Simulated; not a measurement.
# A computed series for KZnF3: response to strain

Base system: KZnF$_{3}$ in the cubic perovskite structure (space group Pm-3m, No. 221; a = 4.052 Å). Axes: x, y, z lie along the cube axes.

Strains are applied to the cell and any free atomic positions relax; under biaxial strain the out-of-plane vector relaxes too.

Calculations: PBEsol (PAW; 420 eV plane waves; no spin-orbit coupling).

```tsv
biaxial strain, plane normal [111], relaxed out of plane (%)	out-of-plane strain (%)
-2.5	2.43
-2	1.93
-1.5	1.44
-1	?
-0.5	0.47
0	0.00
```

**Question.** Fit ε⊥ = −νε + γε² (strains in %) to the rows shown and predict the withheld row.

**Answer.** Least squares on the printed values gives ν = 0.94 (the biaxial Poisson response) and γ = 0.014 (largest residual 0.00 %); this predicts 0.95 %, and the run gives 0.95 %, in agreement.

Whether these cells are dynamically stable was not tested. Many cubic perovskites are stable only at high temperature; tilts and polar distortions were not tested.
